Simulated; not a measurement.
## PbSe: response to strain

The reference is PbSe in the rock salt structure (space group Fm-3m, No. 225; a = 6.2178 Å). Axes: x, y, z lie along the cube axes.

Strains are applied to the cell and any free atomic positions relax; under biaxial strain the out-of-plane vector relaxes too.

Calculations: Kohn–Sham DFT with the PBE functional, run with PAW and 420 eV plane waves, spin-orbit coupling left out.

Notes on the quantities. pressure: mean of the normal stresses, compression positive.

```csv
change,gap character,volume per atom,pressure
base,direct at L,30.05 Å³,-0.01 GPa
"biaxial strain −3.51 %, plane normal [001], relaxed out of plane",direct at N,28.19 Å³,3.70 GPa
"biaxial strain −2.44 %, plane normal [001], relaxed out of plane",direct at N,28.75 Å³,2.39 GPa
"biaxial strain +4.78 %, plane normal [110], relaxed out of plane","indirect, S → R",[?],[?]
isotropic strain +0.73 %,direct at L,30.71 Å³,-0.98 GPa
isotropic strain +0.93 %,direct at L,30.89 Å³,-1.22 GPa
isotropic strain +4.95 %,direct at L,34.73 Å³,-4.89 GPa
uniaxial strain ε_xx = −3.85 %,direct at N,28.89 Å³,2.22 GPa
uniaxial strain ε_yy = −4.33 %,direct at N,28.75 Å³,2.57 GPa
uniaxial strain ε_zz = +1.87 %,direct at N,30.61 Å³,-0.79 GPa
```

### Question
Some entries are withheld; estimate them.

### Answer

- biaxial strain +4.78 %, plane normal [110], relaxed out of plane, volume per atom: 31.93 Å³
- biaxial strain +4.78 %, plane normal [110], relaxed out of plane, pressure: -2.37 GPa

A biaxial case was relaxed in a doubled cell and then solved in the primitive one. Spin-orbit coupling, missing from the scalar runs, can matter with Pb. Stability against distortions was not tested. k-point labels follow each cell's own Brillouin zone.
